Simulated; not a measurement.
Starting structure for a constructed model of the (111)A surface of zinc-blende BN, B-terminated, 2x2 Si adatom at H3 (bottom of the slab: 3 H on 4 bottom sites).

```xyz
44
Lattice="5.1263 0.0000 0.0000 -2.5631 4.4395 0.0000 0.0000 0.0000 27.5000" Properties=species:S:1:pos:R:3 pbc="T T T"
N      0.0000     0.0000     9.1335
N      2.5631     0.0000     9.1335
N     -1.2816     2.2197     9.1335
N      1.2816     2.2197     9.1335
B      1.2816     0.7399     9.6567
B      3.8447     0.7399     9.6567
B      0.0000     2.9597     9.6567
B      2.5631     2.9597     9.6567
N      1.2816     0.7399    11.2263
N      3.8447     0.7399    11.2263
N      0.0000     2.9597    11.2263
N      2.5631     2.9597    11.2263
B      0.0000     1.4798    11.7495
B      2.5631     1.4798    11.7495
B     -1.2816     3.6996    11.7495
B      1.2816     3.6996    11.7495
N      0.0000     1.4798    13.3191
N      2.5631     1.4798    13.3191
N     -1.2816     3.6996    13.3191
N      1.2816     3.6996    13.3191
B      0.0000     0.0000    13.8423
B      2.5631     0.0000    13.8423
B     -1.2816     2.2197    13.8423
B      1.2816     2.2197    13.8423
N      0.0000     0.0000    15.4119
N      2.5631     0.0000    15.4119
N     -1.2816     2.2197    15.4119
N      1.2816     2.2197    15.4119
B      1.2816     0.7399    15.9351
B      3.8447     0.7399    15.9351
B      0.0000     2.9597    15.9351
B      2.5631     2.9597    15.9351
N      1.2816     0.7399    17.5047
N      3.8447     0.7399    17.5047
N      0.0000     2.9597    17.5047
N      2.5631     2.9597    17.5047
B      0.0000     1.4798    18.0279
B      2.5631     1.4798    18.0279
B     -1.2816     3.6996    18.0279
B      1.2816     3.6996    18.0279
H      0.0000     0.0000     8.0535
H      2.5631     0.0000     8.0535
H     -1.2816     2.2197     8.0535
Si    -1.2816     2.2197    19.4465
```

Calculation: PBE (plane waves to 420 eV, PAW).

Slab: 44 atoms, 11.4 Å thick at the start with caps and adatoms (thin: gaps and levels are the slab's own); k 5x5x1, smearing 0.025 eV, dipole-corrected; 8 atoms held, the rest relaxed; start symmetry kept, larger cells not searched; spin-polarised, no spin-orbit, no U. Held atoms (counted from 1): 9, 10, 11, 12, 13, 14, 15, 16.

Q: Which atoms move most when this structure relaxes, how far, and what energy is gained?

A: the energy falls by 1.31 eV. The run ends with a moment of 0.5 μB a cell, a value that depends on the mesh. It is one candidate, not shown to be the stable structure of the face. Moves over a fifth of the largest (Å, atoms counted from 1):

| atom | Δx | Δy | Δz |
|---|---|---|---|
| B40 | 0.00 | 0.00 | -0.34 |
| Si44 | 0.00 | 0.00 | 0.20 |
| N33 | 0.00 | 0.00 | 0.14 |
| H41 | -0.02 | 0.01 | 0.09 |
| H42 | 0.02 | 0.01 | 0.09 |
| H43 | 0.00 | -0.02 | 0.09 |
| B37 | -0.02 | 0.01 | 0.07 |
| B38 | 0.02 | 0.01 | 0.07 |
| B39 | 0.00 | -0.02 | 0.07 |

Path of the relaxation:

```
step  E − E_final (eV)
----  ----------------
1                1.314
2                0.577
3                0.102
4                0.013
5                0.000
6                0.000
```
